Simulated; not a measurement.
Trends in Pd wires along [100]

Levels: PBE (plane waves to 420 eV, PAW). Each body is periodic along its axis alone, with about 11 Å of vacuum beside it. Idealised models, cut from the bulk lattice. Each keeps the symmetry and period of its start, and lower forms weren't sought.

| atoms a period | period (Å) | width (Å) | energy over the bulk (meV/atom) | ideal conductance (e²/h) |
|---|---|---|---|---|
| 9 | 2.69 | 6.6 | 755 | – |
| 13 | 2.75 | 9.0 | 769 | – |
| 25 | 2.74 | 13.0 | 454 | – |

The energy over the bulk goes from 755 to 454 meV/atom as the share of surface atoms falls. Spread over a cylinder 2.5 Å wider than the nuclei (energy × atoms / period / circumference), it is a surface energy of 1.4 J/m² for the thinnest wire and 1.4 J/m² for the thickest; edges and the choice of radius enter both.
